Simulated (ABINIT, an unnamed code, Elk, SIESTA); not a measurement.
**Code comparison for BaHfO3 (Pm-3m, 5 atoms in the cell)**

Self-consistent single point.

```
BaHfO3
1.0
    4.12246     0.00000     0.00000
    0.00000     4.12246     0.00000
    0.00000     0.00000     4.12246
Ba Hf O
1 1 3
Direct
  0.00000   0.00000   0.00000
  0.50000   0.50000   0.50000
  0.50000   0.00000   0.50000
  0.00000   0.50000   0.50000
  0.50000   0.50000   0.00000
```

Shared settings, as the unnamed code writes them: kpoints.mp_grid.grid = 6 6 6; magnetization.spin_orbit = true; scf.occupations.method = fermi_dirac; scf.occupations.width = 0.02 eV. Potentials and cutoffs stand in the table.

```tsv
code	model	pressure (GPa)	gap on the mesh (eV)	cutoff
SIESTA	GGA PBE with spin-orbit coupling, numerical atomic orbitals DZP, PseudoDojo PBE fully relativistic norm-conserving potentials (rewritten from UPF to PSML)	–	3.577	grid 400 Ry
ABINIT	PBE, spin-orbit coupling, PAW (JTH v2.0 PBE PAW)	10.09	3.554	24 Ha
Elk	PBE, spin-orbit coupling in second variation, all-electron FP-LAPW, Elk's shipped species files, default APW+lo basis	–	3.571	rgkmax 7
unnamed code	PBE with spin-orbit coupling, default PAW files	9.98	3.616	420 eV
```

A dash marks a value that a program does not give, or that is left out as unsure.

Gaps are read on the mesh. Pressures are given without a correction for the finite plane-wave cutoff (Pulay stress); with it, the unnamed code gives 10.52 GPa.

The spread over the programs that give each value: pressure within 0.11 GPa; gap on the mesh within 0.062 eV.

SIESTA uses small atom-centred bases, whose incompleteness enters pressures, forces and empty levels differently from a plane-wave cutoff. Elk treats all electrons, but the usual bases taken here (sphere radii, linearisation, local orbitals, empty states) were not tested for convergence, so the values are no reference for the others.

The starting cell has typed, rounded lattice constants, without a prior relaxation at this level. Its lattice was rescaled by a random factor within 2.5 % of one.

Keys are those of the unnamed code.
